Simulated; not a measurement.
**What C vacancy does to NbC**

The reference is a 16-atom supercell of NbC in the rock salt structure (space group Fm-3m, No. 225; a = 4.4819 Å) at its relaxed geometry.

The change: one C atom is removed, atoms relaxed at fixed cell, starting from a slightly rattled geometry.

Level of theory: DFT with r2SCAN, PAW potentials and a 500 eV plane-wave cutoff, no SOC. Settings: 7×7×7 k-points, 0.05 eV Fermi–Dirac smearing.

```json
[
 {"quantity": "pressure", "base": "0.0 GPa", "changed": "-3.0 GPa", "shift": "-3.0 GPa"},
 {"quantity": "largest displacement of a host atom from its site in the perfect cell", "base": "–", "changed": "0.04 Å", "shift": "–"},
 {"quantity": "mean distance from the defect site to its nearest host atoms", "base": "2.24 Å", "changed": "2.28 Å", "shift": "+0.04 Å"}
]
```

Final structure:

```
Nb8C7
1.0
    0.00000     4.48187     4.48187
    4.48187     0.00000     4.48187
    4.48187     4.48187     0.00000
C Nb
7 8
Cartesian
  2.24657   2.23660  -0.00465
  2.24659  -0.00428   2.23634
  4.48742   2.23652   2.23626
  0.00551   2.23658   2.23624
  2.24668   4.47761   2.23628
  2.24661   2.23660   4.47725
  4.48745   4.47757   4.47722
  2.24668   2.23655   2.23646
  4.48756   4.47777   2.27928
  4.48751   2.28055   4.47744
  6.68476   4.47756   4.47723
  2.29010   4.47757   4.47726
  4.48743   6.67458   4.47717
  4.48734   4.47740   6.67528
  6.72819   6.71864   6.71811
```

The cell is small, so the values are those of an ordered compound at a high defect concentration; dilute-limit values will differ. All final runs are without spin polarisation. An odd electron count without spin: NbC. The defect cell is not spin-polarised.
